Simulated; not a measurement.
Take Sc in the hcp (Mg type) structure (space group P6_3/mmc, No. 194; a = 3.3179 Å, c = 5.1860 Å; relaxed with 0.1 eV smearing) as the base. Axes: x lies along a and z along c of the hexagonal cell.

Computed with PBE (PAW; 420 eV plane waves; no spin-orbit coupling).

It is then changed as follows: the symmetric strain tensor [0.0053 -0.0013 -0.0016; -0.0013 -0.0183 0.0062; -0.0016 0.0062 0.0030], atoms relaxed at fixed cell.

Q: What happens to the largest internal atomic displacement?

A: The largest internal atomic displacement comes out as 0.015 Å.

Q: What does the calculation give for the energy relative to the base after the change?

A: The energy goes up by 2.5 meV/atom.

Q: Estimate the effect on the stress.

A: The stress (xx, yy, zz, yz, xz, xy; compression positive) comes out as (0.1, 1.6, 0.1, -0.4, 0.1, 0.1) GPa.

No phonon test of stability was made. All final runs are without spin polarisation.
